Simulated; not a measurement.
Start of a relaxation of (SiC)6/(AlN)2 wurtzite (0001) superlattice on SiC (SiC held in this type, which need not be the stable form):

```
CELL_PARAMETERS angstrom
      3.09191     0.00000     0.00000
     -1.54595     2.67767     0.00000
      0.00000     0.00000    20.29225
ATOMIC_POSITIONS crystal
  Si 0.33333 0.66667 0.00000
  C  0.33333 0.66667 0.09402
  Si 0.66667 0.33333 0.12503
  C  0.66667 0.33333 0.21906
  Si 0.33333 0.66667 0.25006
  C  0.33333 0.66667 0.34409
  Si 0.66667 0.33333 0.37509
  C  0.66667 0.33333 0.46912
  Si 0.33333 0.66667 0.50013
  C  0.33333 0.66667 0.59415
  Si 0.66667 0.33333 0.62516
  C  0.66667 0.33333 0.71918
  Al 0.33333 0.66667 0.75017
  N  0.33333 0.66667 0.84410
  Al 0.66667 0.33333 0.87508
  N  0.66667 0.33333 0.96901
```

Level of theory: PBE (plane waves to 420 eV, PAW). No spin–orbit coupling. Its k-point mesh 9×9×1, Fermi–Dirac width 0.01 eV.

Held fixed: cell quantities a, b, angles; free forces relaxed under 0.02 eV/Å.

Problem. What does it relax into, and how much energy is released?

Solution. The energy falls by 0.444 eV, and the end has space group P3m1, which the start had and the run cannot lower.

```
CELL_PARAMETERS angstrom
      3.09191     0.00000     0.00000
     -1.54595     2.67767     0.00000
      0.00000     0.00000    20.29501
ATOMIC_POSITIONS crystal
  Si 0.33333 0.66667 0.00114
  C  0.33333 0.66667 0.09257
  Si 0.66667 0.33333 0.12557
  C  0.66667 0.33333 0.21799
  Si 0.33333 0.66667 0.25079
  C  0.33333 0.66667 0.34319
  Si 0.66667 0.33333 0.37597
  C  0.66667 0.33333 0.46838
  Si 0.33333 0.66667 0.50117
  C  0.33333 0.66667 0.59359
  Si 0.66667 0.33333 0.62702
  C  0.66667 0.33333 0.71774
  Al 0.33333 0.66667 0.74808
  N  0.33333 0.66667 0.84956
  Al 0.66667 0.33333 0.86837
  N  0.66667 0.33333 0.97231
```
